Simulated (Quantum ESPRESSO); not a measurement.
**Sensitivity of a calculation on MnGePd (P-62m, 9 atoms in the cell) to its settings**

```
MnGePd
1.0
    6.63900     0.00000     0.00000
   -3.31950     5.74954     0.00000
    0.00000     0.00000     3.57700
Ge Pd Mn
3 3 3
Cartesian
  0.00000   3.83303   0.00000
  3.31950   1.91651   0.00000
  0.00000   0.00000   1.78850
  1.71917   0.00000   0.00000
  2.45992   4.26070   0.00000
 -0.85958   1.48884   0.00000
  3.92664   0.00000   1.78850
  1.35618   2.34898   1.78850
 -1.96332   3.40057   1.78850
```
Moments meant for the start (each program seeds them in its own way; μB, in the order of the atoms Ge Ge Ge Pd Pd Pd Mn Mn Mn): 0.0 0.0 0.0 0.0 0.0 0.0 4.0 4.0 4.0.

Base run A: PBEsol, GBRV 1.5 ultrasoft (PBESOL) pseudopotentials (Quantum ESPRESSO), self-consistent single point.

Its settings: ecutwfc = 50 Ry; ecutrho = 400 Ry; occupations = smearing; smearing = marzari-vanderbilt; degauss = 0.019992 Ry; nspin = 2; K_POINTS = automatic 2 2 3 0 0 0; conv_thr = 1e-11 Ry; mixing_beta = 0.3.

The starting cell comes from a database of published, mostly measured structures (it also holds non-ambient and calculated ones), without a prior relaxation at this level. The magnetic order is the one reached from the typed start; others were not searched systematically. In the base run, with a pressure of about -6 GPa the cell is away from its equilibrium volume at this level. Without a gap this mesh is coarse (it stands for a supercell whose shortest vector is 11 Å).

ΔF is the free energy per atom less that of run A. A dash stands where there is no value to compare (another energy zero or no entropy term, no result, no spin, no clean gap, or a mesh too coarse for one). Absolute energies have different zeros for different potentials, functionals, Hubbard and dispersion terms and are not compared across them.

Run B samples the zone with one k-point, far too few for so small a cell. In run D the 30 Ry cutoff is too low for a converged energy and stress, so its ΔF and pressure do not measure the effect of the expansion.

Runs:
- B: K_POINTS: automatic 2 2 3 0 0 0 → automatic 1 1 1 0 0 0
- C: degauss: 0.019992 Ry → 0.02205 Ry; K_POINTS: automatic 2 2 3 0 0 0 → automatic 2 2 2 0 0 0
- D: lattice scaled by 1.015; ecutwfc: 50 Ry → 30 Ry; ecutrho: 400 Ry → 240 Ry
- E: opposed starting moments (0 0 0 0 0 0 4 -4 4 μB)
- F: conv_thr: 1e-11 Ry → 7.3e-07 Ry
- G: nosym: default → true
- H: ecutwfc: 50 Ry → 60 Ry; ecutrho: 400 Ry → 480 Ry; pseudopotentials: {Ge: ge_pbesol_v1.4.uspp.F.UPF, Pd: pd_pbesol_v1.4.uspp.F.UPF, Mn: mn_pbesol_v1.5.uspp.F.UPF} → {Ge: ge_pbe_v1.4.uspp.F.UPF, Pd: Pd_ONCV_PBE-1.0.oncvpsp.upf, Mn: mn_pbe_v1.5.uspp.F.UPF}; input_dft: default → pbesol
- I: pseudopotentials: {Ge: ge_pbesol_v1.4.uspp.F.UPF, Pd: pd_pbesol_v1.4.uspp.F.UPF, Mn: mn_pbesol_v1.5.uspp.F.UPF} → {Ge: ge_pbe_v1.4.uspp.F.UPF, Pd: pd_pbe_v1.4.uspp.F.UPF, Mn: mn_pbe_v1.5.uspp.F.UPF}; input_dft: default → rvv10 [rVV10]
- J: diago_david_ndim: default → 4
- K: nosym: default → true; noinv: default → true

```tsv
run	ΔF (meV/atom)	pressure (GPa)	largest force (eV/Å)	size of the net moment (μB/atom)	k-points	valence electrons
A	0.00	-5.59	0.355	1.10	4	135
B	-223.1	-4.27	0.728	1.35	1	135
C	-23.5	-5.73	0.103	1.13	4	135
D	316.7	-37.63	0.323	1.10	4	135
E	–	-4.11	0.324	0.31	6	135
F	0.00	-5.52	0.355	1.10	4	135
G	0.00	-5.59	0.355	1.10	8	135
H	–	-5.78	0.347	1.10	4	141
I	–	3.72	0.446	1.10	4	135
J	0.00	-5.59	0.355	1.10	4	135
K	0.00	-5.59	0.355	1.10	12	135
```

Run I against A: The pressure goes from -5.59 to 3.72 GPa, the largest force goes from 0.355 to 0.446 eV/Å and the size of the net moment stays at 1.10 μB/atom.

Run C against A: The free energy falls by 23.5 meV/atom, the pressure goes from -5.59 to -5.73 GPa, the largest force goes from 0.355 to 0.103 eV/Å and the size of the net moment goes from 1.10 to 1.13 μB/atom.

Run E against A: The pressure goes from -5.59 to -4.11 GPa, the largest force goes from 0.355 to 0.324 eV/Å and the size of the net moment goes from 1.10 to 0.31 μB/atom.
